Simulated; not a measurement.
Cell and atoms of amorphous W$_{24}$Si$_{24}$: The frame is taken from the quench, at a set temperature of 300 K (mean kinetic temperature of the stretch 332 K), run with the CHGNet potential and a short-range wall. The volume is set by the preparation, not predicted. It is a model cell: composition and starting density were chosen by hand, and all elements were melted together. Levels lie close to the Fermi energy in this frame, and no moments were tried. The stretch lasted under a few ps.

```
CELL_PARAMETERS angstrom
      9.03195     0.00000     0.00000
      0.00000     9.03195     0.00000
      0.00000     0.00000     9.03195
ATOMIC_POSITIONS crystal
  W  0.62028 0.28107 0.74957
  W  0.90390 0.61900 0.90262
  W  0.32241 0.27367 0.51771
  W  0.33645 0.44590 0.77934
  W  0.81834 0.04784 0.69706
  W  0.55806 0.12201 0.46501
  W  0.40889 0.61797 0.04498
  W  0.27629 0.63873 0.52779
  W  0.08395 0.17211 0.31490
  W  0.63390 0.10751 0.00580
  W  0.27050 0.96092 0.67374
  W  0.52119 0.83007 0.54259
  W  0.32618 0.16447 0.86541
  W  0.01316 0.31039 0.78283
  W  0.04098 0.87850 0.47508
  W  0.61859 0.59339 0.81517
  W  0.37166 0.14767 0.19678
  W  0.79907 0.74549 0.60453
  W  0.86952 0.78015 0.21262
  W  0.54758 0.48755 0.53243
  W  0.28256 0.44995 0.26019
  W  0.82669 0.25985 0.48614
  W  0.57554 0.38499 0.26303
  W  0.93337 0.44894 0.19630
  Si 0.10496 0.66308 0.29227
  Si 0.15172 0.52594 0.98245
  Si 0.13221 0.92290 0.19877
  Si 0.70002 0.61535 0.09148
  Si 0.14490 0.28567 0.07133
  Si 0.79785 0.20575 0.22526
  Si 0.08372 0.41627 0.46353
  Si 0.31564 0.96509 0.39625
  Si 0.81580 0.47068 0.64902
  Si 0.58634 0.94517 0.23848
  Si 0.53965 0.02813 0.74398
  Si 0.70140 0.85601 0.89015
  Si 0.49387 0.35030 0.99702
  Si 0.37719 0.73218 0.77816
  Si 0.07282 0.13908 0.58383
  Si 0.07502 0.56420 0.69587
  Si 0.89109 0.01378 0.05278
  Si 0.06593 0.06132 0.87615
  Si 0.77987 0.35975 0.97038
  Si 0.40638 0.91817 0.01085
  Si 0.77801 0.96138 0.42075
  Si 0.76638 0.55842 0.37611
  Si 0.01990 0.83328 0.75033
  Si 0.46892 0.66641 0.31637
```

These are PBE, scalar-relativistic without spin-orbit coupling (plane waves to 420 eV, PAW) values and carry that method's errors. Sampling: one k-point at (1/4, 1/4, 1/4); Fermi-Dirac width 0.1 eV; no spin polarisation. One k-point is coarse where levels lie close to the Fermi energy, as here: forces can move by some tenths of an eV/Å on a denser mesh.

Problem. What static pressure (without the ions' kinetic part) does the frame have on this sampling and cutoff?

Solution. 0.87 GPa

Problem. Give the forces on the atoms.

Solution. 
| atom | Fx | Fy | Fz |
|---|---|---|---|
| W1 | -0.08 | 1.54 | -0.75 |
| W2 | 0.19 | 0.42 | -0.24 |
| W3 | -0.14 | 0.01 | 1.15 |
| W4 | 0.21 | -0.29 | -0.54 |
| W5 | 0.03 | -0.74 | 0.75 |
| W6 | -0.01 | 0.76 | 0.05 |
| W7 | 0.82 | 0.34 | -0.25 |
| W8 | -1.72 | -0.38 | -0.11 |
| W9 | -0.38 | -0.02 | -1.01 |
| W10 | 0.26 | -0.26 | 0.40 |
| W11 | -0.63 | -1.41 | -0.20 |
| W12 | 1.03 | -0.86 | 0.28 |
| W13 | 0.17 | 0.56 | 0.39 |
| W14 | 0.33 | 1.70 | 0.83 |
| W15 | 1.28 | 0.13 | -0.38 |
| W16 | -0.02 | 0.30 | -0.09 |
| W17 | -1.06 | 0.10 | -0.35 |
| W18 | -0.05 | -0.86 | 0.11 |
| W19 | 0.80 | 0.99 | 0.77 |
| W20 | 0.14 | 0.42 | 0.10 |
| W21 | -0.73 | 1.02 | 0.18 |
| W22 | -0.23 | 0.37 | -0.07 |
| W23 | 0.70 | -0.93 | -1.27 |
| W24 | 0.57 | 0.10 | -0.98 |
| Si25 | 0.13 | 0.29 | 0.13 |
| Si26 | -0.29 | 0.96 | 0.42 |
| Si27 | 0.01 | 0.15 | -0.54 |
| Si28 | -1.70 | -0.67 | 0.27 |
| Si29 | 0.05 | -1.59 | -0.65 |
| Si30 | -0.04 | -0.78 | -1.59 |
| Si31 | -0.78 | -0.06 | 0.13 |
| Si32 | -0.49 | 0.04 | 0.65 |
| Si33 | 0.17 | 0.95 | 0.98 |
| Si34 | 0.49 | -0.93 | 0.27 |
| Si35 | -0.71 | -0.70 | -0.45 |
| Si36 | 0.63 | -0.66 | -0.21 |
| Si37 | -0.80 | 1.07 | 0.10 |
| Si38 | -0.20 | -0.28 | 0.41 |
| Si39 | -0.32 | -0.37 | -0.53 |
| Si40 | 0.65 | 0.40 | -0.31 |
| Si41 | 0.29 | -0.81 | 1.00 |
| Si42 | -0.25 | -0.64 | -0.08 |
| Si43 | 0.90 | 0.23 | -0.48 |
| Si44 | -0.62 | -0.45 | 0.24 |
| Si45 | 0.32 | -0.19 | -0.08 |
| Si46 | 0.64 | 0.98 | 0.95 |
| Si47 | 0.34 | -0.16 | 0.65 |
| Si48 | 0.15 | 0.23 | -0.09 |
(forces in eV/Å)
